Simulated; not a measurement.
Structures of equal composition on the (100) surface of silicon: 1 pair of surface atoms bonded, Ge on all surface atoms, H on every dangling bond; 1 pair of surface atoms bonded, Ge on all atoms bonded under the surface atoms, H on every dangling bond. The slabs share one bottom face, and each structure is named by its start. These are constructed structures in small cells; real faces may alloy, dewet or reconstruct in larger ones, and not all known structures of the face are among them. Slabs of 20 Si and Ge atoms per 2x1 cell, Fermi-Dirac smearing of 0.025 eV. Bottom of the slabs: surface atoms bonded in pairs like the top but without Ge, H on every dangling bond, free. Relaxed from the named starts with such symmetry as they have, on meshes of like density; energies extrapolated to zero smearing; spin only where a row says so; no spin-orbit coupling, no U. Brackets mark spin-polarised runs, whose order is one that fits the cell. Where a second, spin-polarised start was run, the lower counts.

Level of theory: PBE (plane waves to 420 eV, PAW).

Problem. Rank these by energy per 1x1 cell (lowest first), as PBE gives it.

Solution. 1 pair of surface atoms bonded, Ge on all atoms bonded under the surface atoms, H on every dangling bond (0.000 eV), 1 pair of surface atoms bonded, Ge on all surface atoms, H on every dangling bond (0.085 eV)
